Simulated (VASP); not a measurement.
# NbC: stress against strain

NbC (rock salt, Fm-3m, 11.001 Å³/atom and stress up to 0.13 GPa in the relaxed cell, cube axes along x, y and z) under an equal strain ε along x and y, with z held. PBEsol in VASP (plane waves, PAW), 600 eV, 18×18×18 Γ-centred mesh, Methfessel-Paxton smearing 0.10 eV; ions are relaxed, or left where forces stay under 0.02 eV/Å, within the symmetry of each cell. Stress is positive for a compressed cell.

Here s stands for strain and y for stress xx.

```
strain (%)  stress xx (GPa)
----------  ---------------
-3.00                     ?
-1.50                 13.55
-1.00                  8.69
-0.50                  4.13
0.00                  -0.13
0.50                  -4.12
1.00                  -7.85
1.50                 -11.34
```

Question: Fit y against s with a straight line, and predict the withheld value at s = -3.00.

Answer: Means: s 0, y 0.419. About the means, the sum of products is -58.000 and the sum of squares of s is 7.0000; the slope is their ratio. Least squares gives y = 0.419 - 8.2857·s. Residuals (row less fit): 0.702, -0.015, -0.432, -0.549, -0.396, 0.017, 0.670; standard error 0.563 (degrees of freedom: 5). The slope gives the elastic constants C11 + C12 = about 830 GPa. At the withheld row, y = 0.419 - 8.2857 × (-3.0) = 25.276 GPa. The calculation gives 30.14 GPa, 4.864 GPa above the prediction (11.7 % of the range of y in the table). The row lies outside the fitted rows, so this is an extrapolation. From the scatter of the fitted rows alone, a prediction at this place has a standard error of 0.878 GPa, so the miss is 5.5 times that.

A polynomial of degree 2 through the 12 other runs of the series gives 29.72 there, so most of the miss is curvature that the fit leaves out. In a metal these values are sensitive to mesh and smearing; energies are taken to zero smearing, stresses follow the free energy. The runs aren't spin-polarised. For NbC: vASP warned that the highest band is occupied, so more bands are needed. For NbC: the electron count is odd and the run is not spin-polarised, which forces a metal. Rows are the converged runs of the series near zero and its far end, less any whose ions stayed unrelaxed beside relaxed ones; series whose fitted rows scatter by over a few per cent of the range, as at a crossing or softening among them, aren't shown in this form. Most that stay on the fit to the last digits aren't either.
